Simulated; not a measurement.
The (110) surface of rock-salt PbTe in its 1x1 cell (cut with top plane Pb + Te, bottom plane Pb + Te), outermost plane spacing 2.32 Å in the ideal cut

Level of theory: r2SCAN, at the PBE geometry (plane waves to 500 eV, PAW).

Model: 12-atom slab, Pb6Te6, 11.6 Å thick at the start, 6x4x1 mesh, Fermi-Dirac 0.025 eV, dipole correction, single point; on the structure that PBE left under its start's symmetry; no spin, no spin-orbit, no U.

- surface energy (mean of both faces) = 0.29 J/m²
- ionisation potential (bulk valence edge below the top vacuum level) = 6.26 eV
- electron affinity (the ionisation potential less the bulk band gap) = 5.14 eV
- gap of the slab on its k-mesh = 1.19 eV
- highest filled level below the top vacuum level = 4.96 eV
- cost = about 4 core-minutes (a rough figure)
